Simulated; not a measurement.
Structures of equal composition on the (115) surface of silicon: 2 pairs of surface atoms bonded, Ge on all surface atoms, H on every dangling bond; 2 pairs of surface atoms bonded, Ge on all atoms bonded under the surface atoms, H on every dangling bond. The slabs share one bottom face, and each structure is named by its start. These are constructed structures in small cells; real faces may alloy, dewet or reconstruct in larger ones, and not all known structures of the face are among them. Slabs of about 16 Å, Fermi-Dirac smearing of 0.025 eV. Bottom of the slabs: built like the top, H on every dangling bond, free. Relaxed from the named starts with such symmetry as they have, on meshes of like density; energies extrapolated to zero smearing; no spin polarisation, no spin-orbit coupling, no U.

These are PBE (plane waves to 420 eV, PAW) values and carry that method's errors.

Q: Rank these by energy per 1x1 cell (lowest first), as PBE gives it.

A: 2 pairs of surface atoms bonded, Ge on all atoms bonded under the surface atoms, H on every dangling bond (0.000 eV), 2 pairs of surface atoms bonded, Ge on all surface atoms, H on every dangling bond (0.255 eV, gap 1.20 eV on the mesh)
